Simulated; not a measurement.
Name crystals whose band gap lies between 4 and 6.2 eV and whose hole conductivity mass lies between 2.3 and 3.6 mₑ, by PBEsol, rigid bands.

Many crystals can fit; among those computed here:
- Si$_{2}$N$_{2}$O (Cmc2_1): 4.94 eV, 2.9 mₑ
- KCl (Fm-3m): 5.10 eV, 3.5 mₑ
- Al2O3 (R-3c): 6.03 eV, 3.5 mₑ
- HfSiO$_{4}$ (I4_1/amd): 5.37 eV, 2.4 mₑ
- CsCl (Pm-3m): 5.23 eV, 3.1 mₑ

Masses are for dilute carriers at 300 K, harmonic means over directions unless an axis is named. Spin-orbit coupling is left out.

Formula and space group known from diffraction (Crystallography Open Database), not checked to be the room-temperature form: HfSiO4 (I4_1/amd), Si2N2O (Cmc2_1).
